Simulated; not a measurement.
PbTiO3: pressure series

Take PbTiO3 in the cubic perovskite structure (space group Pm-3m, No. 221; a = 3.936 Å) as the base.

Cell and atoms are relaxed at each pressure.

Calculations: Kohn–Sham DFT with the r2SCAN functional, run with PAW and 500 eV plane waves, no spin-orbit coupling, earlier PAW set.

Notes on the quantities. enthalpy: H = E + PV relative to the base's energy.

```csv
case,band gap,enthalpy,volume per atom
base,1.93 eV,–,12.19 Å³
pressure −2 GPa,1.94 eV,-0.15 eV/atom,12.32 Å³
pressure −1 GPa,1.93 eV,-0.08 eV/atom,12.26 Å³
pressure 1.8 GPa,1.92 eV,+0.14 eV/atom,12.08 Å³
pressure 4.2 GPa,1.90 eV,+0.32 eV/atom,11.94 Å³
pressure 9 GPa,___,+0.67 eV/atom,___
pressure 18 GPa,1.80 eV,+1.31 eV/atom,11.27 Å³
pressure 30 GPa,1.71 eV,+2.14 eV/atom,10.82 Å³
pressure 45 GPa,1.58 eV,+3.13 eV/atom,10.35 Å³
pressure 60 GPa,1.46 eV,+4.08 eV/atom,9.97 Å³
```

### Question
Some entries are withheld; estimate them.

### Answer

- pressure 9 GPa, band gap: 1.87 eV
- pressure 9 GPa, volume per atom: 11.68 Å³

With Pb present, leaving out spin-orbit coupling can change the band edges. Load acts through the strain it causes; cell and atoms are relaxed under it. No phonon test of stability was made. Competing high-pressure phases were not computed. The final runs are not spin-polarised. Many cubic perovskites are stable only at high temperature; tilts and polar distortions were not tested. This is not the structure that PbTiO3 has at room temperature and ambient pressure.
